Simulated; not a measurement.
A structure of rock-salt TiN (1 1 0) on alpha cristobalite (1 0 0) (film strained to the substrate, faces as cut) off equilibrium:

```yaml
crystal:
  lattice:
    - [7.09880, 0.00000, 0.03723]
    - [0.00000, 5.08305, -0.00167]
    - [-2.23277, -1.27741, 24.00693]
  atoms:
    - { symbol: Si, position: [0.88210, 0.95559, 0.10035] }
    - { symbol: Si, position: [0.64350, 0.44279, 0.09894] }
    - { symbol: O, position: [0.92764, 0.96756, 0.03508] }
    - { symbol: O, position: [0.70792, 0.75093, 0.10535] }
    - { symbol: O, position: [0.57779, 0.35092, 0.03397] }
    - { symbol: O, position: [0.81893, 0.25283, 0.12029] }
    - { symbol: O, position: [0.06424, 0.86434, 0.13930] }
    - { symbol: O, position: [0.46674, 0.40277, 0.13557] }
    - { symbol: Si, position: [0.95031, 0.99357, 0.30768] }
    - { symbol: Si, position: [0.41661, 0.35380, 0.19886] }
    - { symbol: Si, position: [0.70312, 0.49020, 0.30364] }
    - { symbol: Si, position: [0.17668, 0.85219, 0.20105] }
    - { symbol: O, position: [0.04403, 0.94988, 0.24892] }
    - { symbol: O, position: [0.76938, 0.79670, 0.30635] }
    - { symbol: O, position: [0.59994, 0.41631, 0.24204] }
    - { symbol: O, position: [0.88534, 0.29949, 0.31382] }
    - { symbol: O, position: [0.35935, 0.04617, 0.20236] }
    - { symbol: O, position: [0.09508, 0.93730, 0.36117] }
    - { symbol: O, position: [0.24178, 0.55021, 0.21116] }
    - { symbol: O, position: [0.55901, 0.45170, 0.35092] }
    - { symbol: Si, position: [0.01615, 0.04756, 0.52395] }
    - { symbol: Si, position: [0.48000, 0.40368, 0.41037] }
    - { symbol: Si, position: [0.76419, 0.54490, 0.51877] }
    - { symbol: Si, position: [0.23909, 0.90356, 0.41590] }
    - { symbol: O, position: [0.14758, 0.98004, 0.47401] }
    - { symbol: O, position: [0.83371, 0.85087, 0.51805] }
    - { symbol: O, position: [0.63829, 0.47306, 0.46122] }
    - { symbol: O, position: [0.95015, 0.35373, 0.52063] }
    - { symbol: O, position: [0.42091, 0.09561, 0.41289] }
    - { symbol: O, position: [0.12482, 0.02714, 0.58690] }
    - { symbol: O, position: [0.29924, 0.59546, 0.41755] }
    - { symbol: O, position: [0.65182, 0.50226, 0.57339] }
    - { symbol: N, position: [0.46758, 0.22236, 0.65658] }
    - { symbol: N, position: [0.80442, 0.89958, 0.65718] }
    - { symbol: N, position: [0.13429, 0.55749, 0.65598] }
    - { symbol: N, position: [0.15237, 0.07394, 0.71294] }
    - { symbol: N, position: [0.48469, 0.74077, 0.71137] }
    - { symbol: N, position: [0.81811, 0.40704, 0.71198] }
    - { symbol: N, position: [0.17299, 0.59240, 0.78056] }
    - { symbol: N, position: [0.50606, 0.25952, 0.78054] }
    - { symbol: N, position: [0.83912, 0.92504, 0.78061] }
    - { symbol: N, position: [0.85823, 0.44342, 0.84270] }
    - { symbol: N, position: [0.19191, 0.10952, 0.84249] }
    - { symbol: N, position: [0.52548, 0.77576, 0.84270] }
    - { symbol: N, position: [0.87931, 0.96210, 0.91049] }
    - { symbol: N, position: [0.21244, 0.62861, 0.91079] }
    - { symbol: N, position: [0.54655, 0.29417, 0.91036] }
    - { symbol: N, position: [0.56309, 0.81342, 0.96657] }
    - { symbol: N, position: [0.89666, 0.47207, 0.96683] }
    - { symbol: N, position: [0.22989, 0.14284, 0.96722] }
    - { symbol: Ti, position: [0.31992, 0.41053, 0.71409] }
    - { symbol: Ti, position: [0.65154, 0.07355, 0.71402] }
    - { symbol: Ti, position: [0.98552, 0.73911, 0.71454] }
    - { symbol: Ti, position: [0.28999, 0.90100, 0.65051] }
    - { symbol: Ti, position: [0.63603, 0.55340, 0.65046] }
    - { symbol: Ti, position: [0.97504, 0.21743, 0.65212] }
    - { symbol: Ti, position: [0.02608, 0.77682, 0.84397] }
    - { symbol: Ti, position: [0.35854, 0.44312, 0.84386] }
    - { symbol: Ti, position: [0.69244, 0.10993, 0.84410] }
    - { symbol: Ti, position: [0.00475, 0.25889, 0.77942] }
    - { symbol: Ti, position: [0.33997, 0.92490, 0.77903] }
    - { symbol: Ti, position: [0.67171, 0.59186, 0.77886] }
    - { symbol: Ti, position: [0.73255, 0.14572, 0.97444] }
    - { symbol: Ti, position: [0.05558, 0.82256, 0.97077] }
    - { symbol: Ti, position: [0.40635, 0.46608, 0.97005] }
    - { symbol: Ti, position: [0.71256, 0.62788, 0.90909] }
    - { symbol: Ti, position: [0.04584, 0.29642, 0.90920] }
    - { symbol: Ti, position: [0.37895, 0.95922, 0.90914] }
```

Computed with PBE (plane waves to 420 eV, PAW). Spin–orbit coupling is left out; the runs are not spin-polarised. Its k-point mesh 4×5×1, Fermi–Dirac width 0.05 eV.

What forces act on the atoms (eV/Å, in the order given), and what is the pressure?


```
atom      Fx      Fy      Fz
----  ------  ------  ------
Si1   -0.212   0.130  -0.262
Si2    0.369  -0.150  -0.210
O3    -0.135   0.130   0.151
O4    -0.046  -0.106   0.074
O5     0.055  -0.092   0.144
O6    -0.032  -0.007   0.145
O7     0.192  -0.072   0.181
O8    -0.190   0.026   0.186
Si9    0.052  -0.042  -0.026
Si10   0.053   0.089  -0.387
Si11  -0.028  -0.050  -0.036
Si12  -0.088   0.042  -0.337
O13   -0.059  -0.013   0.238
O14   -0.066   0.003   0.079
O15    0.040   0.064   0.161
O16   -0.013   0.008   0.029
O17    0.004   0.029   0.235
O18   -0.089   0.023  -0.121
O19   -0.005   0.006   0.185
O20   -0.008  -0.020  -0.175
Si21  -0.054  -0.078   0.310
Si22   0.044   0.051   0.408
Si23   0.201   0.092   0.304
Si24  -0.064   0.051   0.385
O25    0.201  -0.085  -0.233
O26   -0.034   0.002  -0.143
O27   -0.102  -0.028  -0.335
O28   -0.067  -0.018   0.012
O29    0.020  -0.003  -0.156
O30   -0.201   0.142  -0.113
O31   -0.006  -0.010  -0.127
O32    0.067  -0.022   0.008
N33    0.024   0.102   0.453
N34   -0.111  -0.141   0.286
N35    0.050   0.071   0.269
N36    0.080  -0.030   0.312
N37    0.088  -0.072   0.549
N38   -0.171   0.120   0.420
N39    0.004   0.002  -0.260
N40    0.046  -0.055  -0.238
N41   -0.028   0.067  -0.228
N42    0.088   0.008   0.180
N43   -0.014   0.002   0.261
N44   -0.087  -0.018   0.152
N45    0.233  -0.127  -0.248
N46    0.025  -0.013  -0.394
N47   -0.216   0.099  -0.250
N48   -0.132  -0.204  -0.325
N49    0.113   0.166  -0.348
N50    0.017  -0.001  -0.267
Ti51   0.025   0.106  -0.648
Ti52   0.081  -0.018  -0.860
Ti53  -0.001  -0.021  -0.626
Ti54  -0.109   0.171   0.620
Ti55  -0.003  -0.032   0.368
Ti56   0.261  -0.160   0.392
Ti57   0.020  -0.227   0.446
Ti58  -0.014   0.212   0.428
Ti59  -0.022  -0.008   0.559
Ti60   0.084   0.086  -0.555
Ti61  -0.103  -0.051  -0.469
Ti62   0.059   0.039  -0.348
Ti63  -0.021  -0.047  -0.437
Ti64  -0.200   0.154  -0.717
Ti65   0.162  -0.201  -0.684
Ti66  -0.009  -0.003   0.409
Ti67  -0.132   0.119   0.612
Ti68   0.114  -0.184   0.612
```

Pressure: 2.44 GPa.
